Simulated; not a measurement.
An input (PBE, scalar-relativistic without spin-orbit coupling):

Input:
```yaml
crystal:
  lattice:
    - [2.4939191948, 0, 0]
    - [1.2469595974, 2.1597973777, 0]
    - [0, 0, 27.095548806]
  atoms:
    - { symbol: Co, position: [0.6666666667, 0.6666666667, 0.2767982318], spin: 1.9 }
    - { symbol: Co, position: [0.3333333333, 0.3333333333, 0.3511988212], spin: 1.9 }
    - { symbol: Co, position: [0.6666666667, 0.6666666667, 0.4255994106], spin: 1.9 }
    - { symbol: Co, position: [0.3333333333, 0.3333333333, 0.5], spin: 1.9 }
    - { symbol: Co, position: [0.6666666667, 0.6666666667, 0.5744005894], spin: 1.9 }
    - { symbol: Co, position: [0.3333333333, 0.3333333333, 0.6488011788], spin: 1.9 }
    - { symbol: Co, position: [0.6666666667, 0.6666666667, 0.7232017682], spin: 1.9 }
basis: { ecutwfc: 420, ecutrho_ratio: 4, xc_grid: 2, fft_grid_basis: typed }
kpoints: { mp_grid: { grid: [21, 21, 1] } }
hamiltonian:
  xc: pbe
  dispersion: none
  pseudopotentials: { kind: paw }
magnetization: { spin_polarized: true }
scf: { occupations: { method: fermi_dirac, width: 0.05 } }
relax: { f_tol: 0.01, max_steps: 50 }
output: { forces: true, stress: true }
checkpoint: { write: state.ck, write_every: 1000 }
```

Question: Which set-up lines will the program print for symmetry, k-points, plane waves at Γ and bands?

Answer: Space group P-6m2 (ITA 187) with 12 operations, k-points 48 of 441, 2785 plane waves at Γ, 80 bands.

Other magnetic orders were not ruled out. No symmetry-breaking start was tried, so stability is untested.
